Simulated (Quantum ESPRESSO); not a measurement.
Quantum ESPRESSO run on YbSe (Fm-3m, 2 atoms in the cell): self-consistent single point

Level of theory: LDA (PZ), SSSP 1.1.2 efficiency (PBE) pseudopotentials (plane waves; Quantum ESPRESSO).

The input file:

```fortran
&CONTROL
   calculation = 'scf',
   prefix = 'pwscf',
   outdir = './work',
   pseudo_dir = './',
   verbosity = 'high',
   tprnfor = .true.,
   tstress = .true.,
/
&SYSTEM
   ibrav = 2,
   celldm(1) = 11.209855371,
   nat = 2,
   ntyp = 2,
   ecutwfc = 50,
   ecutrho = 400,
   occupations = 'smearing',
   smearing = 'methfessel-paxton',
   degauss = 0.0147,
   nspin = 2,
   starting_magnetization(1) = 0.042,
   input_dft = 'pz',
/
&ELECTRONS
   conv_thr = 1.0e-11,
   mixing_beta = 0.3,
/
ATOMIC_SPECIES
Yb   173.0540  Yb.GGA-PBE-paw-v1.0.UPF
Se    78.9710  Se_pbe_v1.uspp.F.UPF
ATOMIC_POSITIONS {crystal}
Yb    0.500000000    0.500000000    0.500000000
Se    0.000000000    0.000000000    0.000000000
K_POINTS {automatic}
10 10 10  0 0 0
```

The program printed (abridged):

```
     G-vector sticks info
     --------------------
     sticks:   dense  smooth     PW     G-vecs:    dense   smooth      PW
     Sum        1735     859    253                47591    16865    2741

     bravais-lattice index     =            2
     lattice parameter (alat)  =      11.2099  a.u.
     unit-cell volume          =     352.1600 (a.u.)^3
     number of atoms/cell      =            2
     number of atomic types    =            2
     number of electrons       =        30.00
     number of Kohn-Sham states=           19
     kinetic-energy cutoff     =      50.0000  Ry
     charge density cutoff     =     400.0000  Ry
     scf convergence threshold =      1.0E-11
     mixing beta               =       0.3000
     number of iterations used =            8  plain     mixing
     Exchange-correlation= PZ
                           (   1   1   0   0   0   0   0)

     crystal axes: (cart. coord. in units of alat)
               a(1) = (  -0.500000   0.000000   0.500000 )
               a(2) = (   0.000000   0.500000   0.500000 )
               a(3) = (  -0.500000   0.500000   0.000000 )

     reciprocal axes: (cart. coord. in units 2 pi/alat)
               b(1) = ( -1.000000 -1.000000  1.000000 )
               b(2) = (  1.000000  1.000000  1.000000 )
               b(3) = ( -1.000000  1.000000 -1.000000 )

     ./Yb.GGA-PBE-paw-v1.0.UPF
     Pseudo is Projector augmented-wave + core cor, Zval = 24.0
     Shape of augmentation charge: BESSEL
     Using radial grid of 1117 points,  8 beta functions with:
     Q(r) pseudized with 0 coefficients

     ./Se_pbe_v1.uspp.F.UPF
     Pseudo is Ultrasoft + core correction, Zval =  6.0
     Using radial grid of  877 points,  6 beta functions with:
     Q(r) pseudized with  8 coefficients,  rinner =    1.300   1.300   1.300
                                                       1.300   1.300

     atomic species   valence    mass     pseudopotential
   [... lines left out ...]
     Se              0.000

     48 Sym. Ops., with inversion, found

     point group O_h (m-3m)
     there are 10 classes
   Cartesian axes

     site n.     atom                  positions (alat units)
         1        Yb     tau(   1) = (  -0.5000000   0.5000000   0.5000000  )
         2        Se     tau(   2) = (   0.0000000   0.0000000   0.0000000  )

   Crystallographic axes

     site n.     atom                  positions (cryst. coord.)
         1        Yb     tau(   1) = (  0.5000000  0.5000000  0.5000000  )
         2        Se     tau(   2) = (  0.0000000  0.0000000  0.0000000  )

     number of k points=    47  Methfessel-Paxton smearing, width (Ry)=  0.0147
                       cart. coord. in units 2pi/alat
        k(    1) = (   0.0000000   0.0000000   0.0000000), wk =   0.0010000
        k(    2) = (  -0.1000000   0.1000000  -0.1000000), wk =   0.0080000
        k(    3) = (  -0.2000000   0.2000000  -0.2000000), wk =   0.0080000
   [... 44 lines left out ...]

     Dense  grid:    47591 G-vectors     FFT dimensions: (  54,  54,  54)

     Smooth grid:    16865 G-vectors     FFT dimensions: (  36,  36,  36)

     Initial potential from superposition of free atoms

     starting charge      29.9959, renormalised to      30.0000
     Self-consistent Calculation

     iteration #  1     ecut=    50.00 Ry     beta= 0.30
     Davidson diagonalization with overlap

---- Real-time Memory Report at c_bands before calling an iterative solver
           478 MiB given to the printing process from OS
           115 MiB allocation reported by mallinfo(arena+hblkhd)
------------------
     ethr =  1.00E-02,  avg # of iterations =  2.2

     total energy              =   -1037.29776146 Ry
     estimated scf accuracy    <       0.35465823 Ry

     total magnetization       =    -0.00 Bohr mag/cell
     absolute magnetization    =     0.03 Bohr mag/cell

     iteration #  2     ecut=    50.00 Ry     beta= 0.30
     Davidson diagonalization with overlap

---- Real-time Memory Report at c_bands before calling an iterative solver
           549 MiB given to the printing process from OS
           143 MiB allocation reported by mallinfo(arena+hblkhd)
------------------
     ethr =  1.18E-03,  avg # of iterations =  3.1

     total energy              =   -1037.26191276 Ry
   [... lines left out ...]
     Minimization algorithm failed to find Fermi energy: reverting to bisection
     Possible cause: smearing is larger than the electronic band-gap.

     total energy              =   -1037.45017392 Ry
     estimated scf accuracy    <          3.0E-11 Ry

     total magnetization       =     0.24 Bohr mag/cell
     absolute magnetization    =     0.28 Bohr mag/cell

     iteration # 19     ecut=    50.00 Ry     beta= 0.30
     Davidson diagonalization with overlap

---- Real-time Memory Report at c_bands before calling an iterative solver
           559 MiB given to the printing process from OS
           151 MiB allocation reported by mallinfo(arena+hblkhd)
------------------
     ethr =  1.01E-13,  avg # of iterations =  8.5
     Minimization algorithm failed to find Fermi energy: reverting to bisection
     Possible cause: smearing is larger than the electronic band-gap.

     Magnetic moment per site  (integrated on atomic sphere of radius R)
     atom   1 (R=0.206)  charge= 21.9066  magn=  0.2554
     atom   2 (R=0.206)  charge=  4.9627  magn=  0.0015
     End of self-consistent calculation

 ------ SPIN UP ------------

          k = 0.0000 0.0000 0.0000 (  2085 PWs)   bands (ev):

   -40.8172 -13.1083 -13.1083 -13.1083  -2.9872   8.7862   8.7862   8.7862
    10.7828  10.8814  10.8814  10.8814  11.1210  11.1210  11.1210  11.5053
    12.6563  12.6563  12.6563

     occupation numbers
     1.0000   1.0000   1.0000   1.0000   1.0000   1.0000   1.0000   1.0000
     1.0055   1.0223   1.0223   1.0223   0.8218   0.8218   0.8218  -0.0275
    -0.0000  -0.0000  -0.0000

          k =-0.1000 0.1000-0.1000 (  2091 PWs)   bands (ev):

   -40.8169 -13.1221 -13.1094 -13.1094  -2.9157   8.2139   8.6369   8.6369
    10.7815  10.8709  10.8709  10.8817  10.9753  11.0427  11.0427  12.0661
    12.8473  12.8473  12.9152

     occupation numbers
     1.0000   1.0000   1.0000   1.0000   1.0000   1.0000   1.0000   1.0000
     1.0054   1.0199   1.0199   1.0224   1.0344   0.9924   0.9924  -0.0000
    -0.0000  -0.0000  -0.0000

   [... 45 blocks of this kind left out ...]

 ------ SPIN DOWN ----------

          k = 0.0000 0.0000 0.0000 (  2085 PWs)   bands (ev):

   -40.7177 -13.0407 -13.0407 -13.0407  -2.9877   8.8019   8.8019   8.8019
    10.9766  11.0647  11.0647  11.0647  11.3077  11.3077  11.3077  11.4976
    12.6553  12.6553  12.6553

     occupation numbers
     1.0000   1.0000   1.0000   1.0000   1.0000   1.0000   1.0000   1.0000
     1.0342   0.9596   0.9596   0.9596   0.1214   0.1214   0.1214  -0.0292
    -0.0000  -0.0000  -0.0000

          k =-0.1000 0.1000-0.1000 (  2091 PWs)   bands (ev):

   -40.7174 -13.0546 -13.0417 -13.0417  -2.9160   8.2201   8.6485   8.6485
    10.9739  11.0531  11.0531  11.0650  11.1624  11.2311  11.2311  12.0628
    12.8485  12.8485  12.9205

     occupation numbers
     1.0000   1.0000   1.0000   1.0000   1.0000   1.0000   1.0000   1.0000
     1.0346   0.9783   0.9783   0.9591   0.6743   0.3890   0.3890  -0.0000
    -0.0000  -0.0000  -0.0000

   [... 45 blocks of this kind left out ...]

     the Fermi energy is    11.2046 ev

!    total energy              =   -1037.45017392 Ry
     estimated scf accuracy    <          3.2E-13 Ry
   [... lines left out ...]

     The total energy is F=E-TS. E is the sum of the following terms:
     one-electron contribution =    -409.28334124 Ry
     hartree contribution      =     184.81997584 Ry
     xc contribution           =     -67.08844990 Ry
     ewald contribution        =    -278.30677176 Ry
     one-center paw contrib.   =    -467.59693557 Ry
      -> PAW hartree energy AE =     450.76316183 Ry
      -> PAW hartree energy PS =    -387.33438584 Ry
      -> PAW xc energy AE      =    -567.78103205 Ry
      -> PAW xc energy PS      =      36.75532049 Ry
      -> total E_H with PAW    =     248.24875183 Ry
      -> total E_XC with PAW   =    -598.11416146 Ry

     total magnetization       =     0.24 Bohr mag/cell
     absolute magnetization    =     0.28 Bohr mag/cell

     convergence has been achieved in  19 iterations

     Forces acting on atoms (cartesian axes, Ry/au):

     atom    1 type  1   force =     0.00000000    0.00000000    0.00000000
     atom    2 type  2   force =     0.00000000    0.00000000    0.00000000

     Total force =     0.000000     Total SCF correction =     0.000000

          total   stress  (Ry/bohr**3)                   (kbar)     P=      -78.59
  -0.00053424  -0.00000000  -0.00000000          -78.59       -0.00       -0.00
  -0.00000000  -0.00053424   0.00000000           -0.00      -78.59        0.00
  -0.00000000   0.00000000  -0.00053424           -0.00        0.00      -78.59

   JOB DONE.
```

The run converged in 19 iterations.

The starting cell comes from a database of published, mostly measured structures (it also holds non-ambient and calculated ones), without a prior relaxation at this level. The magnetic order is the one reached from the typed start; others were not searched systematically. With U or open f shells several self-consistent states can exist. The f electrons are in the valence without U or exact exchange, and here their bands lie at the Fermi level, partly emptied, which gives a metal with a moment of 0.24 Bohr magnetons per cell. That is a failure of this level: real YbSe is a non-magnetic semiconductor with divalent Yb and a full 4f shell. Spin-orbit terms, which matter for f shells, are left out. With a pressure of about -8 GPa the cell is away from its equilibrium volume at this level.

Cost on one core of a shared machine: roughly 4 min.
